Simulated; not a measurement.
## ZnS (P6₃mc, No. 186, 12 atoms in the cell; start COD 9013162; 6H polytype, not the common 2H wurtzite): properties by level of theory

```
level (code)           lattice constant a (Å)  c axis length (Å)  cohesive energy (eV/atom)
---------------------  ----------------------  -----------------  -------------------------
LDA                            3.742             18.374                       3.72
PBEsol                         3.786             18.578                       3.30
PBE-D3(BJ)                     3.799             18.649                       3.21
r²SCAN+rVV10                   3.795             18.625                       3.35
HSE06                          3.835             18.803                       2.98
```

Caveats: the relaxation could not lower the start's symmetry, so the cell can be a saddle point above a distorted one (LDA, PBEsol, PBE-D3(BJ), r²SCAN+rVV10, HSE06). The program's density-functional and Hartree–Fock values are scalar-relativistic unless marked +SOC, with PAW data made under PBE.

Free atoms are spin-polarised, in the lowest state found; at levels without +SOC their spin–orbit coupling is left out.

The computed numbers hold no vibrational or temperature effects.

The program is a quantum-chemistry and plane-wave code.
